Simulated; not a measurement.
Step 1 of the relaxation of Cr on the Mo site in monolayer 1H MoS2, charge 0: positions (Å) and forces (eV/Å). Method: PBE, PAW (plane waves to 420 eV). 3×3×1 Γ-centred k-points, no spin polarisation. The relaxation began from host sites, with small random moves.

```
48
Lattice="12.7386 0.0000 0.0000 -6.3693 11.0320 0.0000 0.0000 0.0000 20.0000" Properties=species:S:1:pos:R:3:forces:R:3 pbc="T T T"
Cr     0.0099     1.7864     9.9722   -0.6907    0.9095    0.7376
S      1.5774     0.9638    11.5253   -0.5663   -0.2628   -0.1587
S      1.5705     0.9336     8.4913   -0.3354   -0.1029    0.0693
Mo    -1.5353     4.6108    10.0123   -1.2416   -0.5850    0.0702
S     -0.0265     3.6966    11.6129    0.4701   -0.7500   -1.0904
S     -0.0265     3.6236     8.4405    0.3248   -0.2982    0.5357
Mo    -3.1807     7.3524    10.0078    0.0569   -0.0165   -0.1612
S     -1.5837     6.4354    11.5652    0.0136    0.0901    0.1364
S     -1.5883     6.4380     8.4449    0.0800   -0.0229   -0.0782
Mo    -4.7917    10.0595    10.0236    0.9690    1.6706   -1.0175
S     -3.1812     9.2015    11.5612    0.1157   -0.1697    0.1941
S     -3.1780     9.1990     8.4351   -0.1174   -0.1493    0.0771
Mo     3.1551     1.8896    10.0116    0.8290   -0.7359   -0.4794
S      4.7727     0.9121    11.5658   -0.1238    0.2080   -0.1796
S      4.7717     0.9266     8.4377   -0.1660    0.1951    0.1723
Mo     1.5600     4.6431     9.9800    0.7602   -1.4162    0.7268
S      3.2347     3.6572    11.5889   -0.7718    0.6716   -0.3046
S      3.2028     3.7276     8.4101   -0.4911   -0.2023    0.3095
Mo     0.0071     7.3516    10.0047   -0.1138    0.3892   -0.0539
S      1.5968     6.4389    11.5558   -0.0460    0.0833    0.2016
S      1.5852     6.4298     8.4374    0.0174    0.3735   -0.2232
Mo    -1.5918    10.1162     9.9918   -0.0962   -0.0253    0.1766
S     -0.0021     9.1979    11.5701    0.0089   -0.0531   -0.1087
S     -0.0007     9.2019     8.4398    0.0355   -0.1514   -0.0570
Mo     6.3745     1.8431    10.0059   -0.1332   -0.1468   -0.0017
S      7.9673     0.9148    11.5680   -0.1438   -0.1821    0.0126
S      7.9553     0.9222     8.4430   -0.1594   -0.2491   -0.2710
Mo     4.7703     4.6004     9.9952    0.2951    0.0238    0.2262
S      6.3769     3.6726    11.5627   -0.0377    0.1241   -0.0177
S      6.3619     3.6772     8.4424    0.1052    0.0069   -0.0813
Mo     3.1886     7.3553    10.0081   -0.0186    0.0312   -0.3251
S      4.7771     6.4427    11.5575    0.0437   -0.1031    0.1377
S      4.7769     6.4274     8.4330    0.0107    0.1645    0.0519
Mo     1.5914    10.1037     9.9989   -0.1352    0.2777    0.1818
S      3.1926     9.1956    11.5663    0.0405    0.0919   -0.0530
S      3.1859     9.2011     8.4417    0.1272   -0.0107    0.1059
Mo     9.5418     1.7817     9.9855    0.5176    0.5234    0.6576
S     11.1731     0.8659    11.5678    0.3188    1.1382   -0.3134
S     11.1273     0.8672     8.4601    0.7380    1.0242   -0.2607
Mo     7.9620     4.6037     9.9945   -0.3643   -0.0417    0.1864
S      9.5337     3.6361    11.5241    0.4289    0.2171    0.2452
S      9.5478     3.6711     8.4967    0.3944   -0.0454   -0.6113
Mo     6.3708     7.3460    10.0022   -0.1334    0.4058   -0.6486
S      7.9556     6.4314    11.5573    0.1023   -0.0167    0.1665
S      7.9670     6.4422     8.4351    0.0200   -0.0225   -0.0135
Mo     4.7924    10.1699    10.0094   -0.2917   -2.0220   -0.1810
S      6.4071     9.1994    11.5165   -0.6876   -0.2933    0.9684
S      6.3584     9.2445     8.4080    0.0415   -0.5448    0.3434
```

The cell's energy here lies 0.75 eV above the relaxed end, reached after 4 steps.
